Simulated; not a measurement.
Starting geometry of a relaxation of a model of amorphous indium oxide (In24O36), as a machine-learned potential (CHGNet) left it. It is a model cell: composition and starting density were chosen by hand, and all elements were melted together.

```
In2O3
1.0
    9.34039     0.00000     0.00000
    0.00000     9.34039     0.00000
    0.00000     0.00000     9.34039
In O
24 36
Direct
  0.06925   0.56557   0.58071
  0.41441   0.63223   0.35378
  0.56421   0.81560   0.86434
  0.72369   0.80393   0.15342
  0.77428   0.17528   0.92660
  0.26048   0.37334   0.10127
  0.06314   0.00158   0.05250
  0.94063   0.36328   0.28544
  0.57660   0.97782   0.54685
  0.88102   0.53184   0.91620
  0.43940   0.17482   0.86358
  0.30805   0.27502   0.44908
  0.40537   0.48947   0.71554
  0.01160   0.02820   0.41728
  0.09183   0.25446   0.72419
  0.38402   0.00784   0.19236
  0.73543   0.64031   0.51135
  0.08349   0.72229   0.27301
  0.19849   0.66322   0.94044
  0.68787   0.13598   0.26286
  0.59714   0.45861   0.11415
  0.25784   0.87702   0.64270
  0.76323   0.29652   0.60070
  0.89590   0.89165   0.74577
  0.70403   0.92963   0.34610
  0.46767   0.11762   0.37965
  0.08801   0.79580   0.50217
  0.43097   0.40856   0.25775
  0.58377   0.16757   0.06325
  0.27574   0.65845   0.17123
  0.33288   0.27423   0.68411
  0.28965   0.50906   0.50362
  0.93456   0.58214   0.37919
  0.17565   0.09087   0.55823
  0.90147   0.65431   0.71364
  0.17134   0.94840   0.24914
  0.11626   0.85191   0.84244
  0.61503   0.48320   0.61629
  0.99562   0.34592   0.53706
  0.42973   0.40699   0.94462
  0.16016   0.49000   0.77935
  0.63703   0.63037   0.29722
  0.92192   0.11896   0.22214
  0.06664   0.51595   0.05700
  0.73535   0.31944   0.37715
  0.63393   0.16609   0.73534
  0.94806   0.80441   0.11537
  0.37772   0.69607   0.80036
  0.68016   0.81024   0.65460
  0.43233   0.97524   0.74987
  0.27279   0.13784   0.02800
  0.85939   0.05539   0.58391
  0.50861   0.85967   0.08729
  0.68459   0.63473   0.98306
  0.87098   0.34419   0.79697
  0.41154   0.82231   0.47846
  0.99068   0.10699   0.87106
  0.15566   0.29563   0.28245
  0.75837   0.93467   0.92566
  0.80427   0.37068   0.08499
```

Calculation: PBE, scalar-relativistic without spin-orbit coupling (plane waves to 420 eV, PAW). Sampling: the zone centre alone; Fermi-Dirac width 0.02 eV; no spin polarisation. The cell may change its shape at fixed volume.

Bonds are counted up to In-In 3.12 Å, In-O 2.76 Å, O-O 1.58 Å. Two cations that share two anions don't count as bonded, nor two that share one unless they lie closer than In-In 3.04 Å.

### Question
What does the relaxation do?

### Answer
The energy falls by 46 meV/atom in 35 steps, and the largest force component goes from 0.29 to 0.011 eV/Å. The calculation finished and met its thresholds. Stress components of up to 0.2 GPa stay. Mean coordination at one set of cut-offs (metal atoms count anions alone where O, N, F or Cl are present): In 5.62 to 5.67, O 3.75 to 3.78.

### Question
Which 12 atoms move most, and how (Å, apart from the cell's own change and a common shift)?

### Answer

```tsv
atom	dx	dy	dz
O57	0.82	1.13	0.52
O59	1.05	0.60	-0.08
O44	0.39	-0.22	1.07
O47	-0.24	-0.72	-0.24
O41	-0.58	0.32	0.44
In5	0.56	0.35	0.26
In16	-0.23	-0.63	0.22
O30	0.13	0.61	-0.11
O53	0.45	0.42	-0.02
O52	0.53	0.19	0.11
O58	0.00	-0.54	0.15
O51	0.33	-0.41	0.15
```
